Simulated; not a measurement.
Start from HfO$_{2}$ (space group P4_2/nmc, No. 137).

```cif
data_Hf2O4
_chemical_formula_sum 'Hf2 O4'
_space_group_name_H-M_alt 'P 1'
_space_group_IT_number 1
_cell_length_a 3.60443
_cell_length_b 3.60443
_cell_length_c 5.26427
_cell_angle_alpha 90.000
_cell_angle_beta 90.000
_cell_angle_gamma 90.000
loop_
_space_group_symop_operation_xyz
  'x, y, z'
loop_
_atom_site_label
_atom_site_type_symbol
_atom_site_fract_x
_atom_site_fract_y
_atom_site_fract_z
_atom_site_occupancy
Hf1 Hf 0.00000 0.00000 0.00000 1
Hf2 Hf 0.50000 0.50000 0.50000 1
O1 O 0.00000 0.50000 0.19324 1
O2 O 0.00000 0.50000 0.69324 1
O3 O 0.50000 0.00000 0.30676 1
O4 O 0.50000 0.00000 0.80676 1
```

The other end (x = 1) is ZrO2 (space group P4_2/nmc, No. 137): 11.54 Å³/atom, gap 4.04 eV; this end may not be an ambient phase.

Calculations: DFT with PBE, PAW potentials and a 420 eV plane-wave cutoff, no SOC.

Base values:

- Shortest interatomic distance: 2.069 Å
- Band gap: 4.67 eV

Modification: a fraction x = 0.25 of the Hf sites is given to Zr, ordered in a cell of 12 atoms (starting symmetry Pmm2) and fully relaxed.

Starting cell:

```
Hf3ZrO8
1.0
   -3.60827     0.00000     0.00000
    0.00000     0.00000    -5.26989
    0.00000    -7.21654     0.00000
Zr Hf O
1 3 8
Cartesian
  0.00000   0.00000   0.00000
  0.00000  -3.60827   0.00000
 -1.80414  -5.41241  -2.63494
 -1.80414  -1.80414  -2.63494
  0.00000  -5.41241  -4.25153
  0.00000  -1.80414  -4.25153
  0.00000  -5.41241  -1.61659
  0.00000  -1.80414  -1.61659
 -1.80414   0.00000  -3.65330
 -1.80414  -3.60827  -3.65330
 -1.80414   0.00000  -1.01835
 -1.80414  -3.60827  -1.01835
```

Q: What happens to the gap character, shortest interatomic distance and band gap?

A: The gap character (in this cell's own zone, which can be folded) amounts to indirect, Z → Γ; the shortest interatomic distance remains 2.069 Å; the band gap decreases by 0.24 eV to 4.43 eV.

These are small ordered cells, not random alloys; other orderings at the same x differ. Spin-orbit coupling, missing from the scalar runs, can matter with Hf. Whether these cells are dynamically stable was not tested. This is not the structure that HfO2 has at room temperature and ambient pressure. This is not the structure that ZrO2 has at room temperature and ambient pressure. Labels are those of the standard path for the cell's own space group.
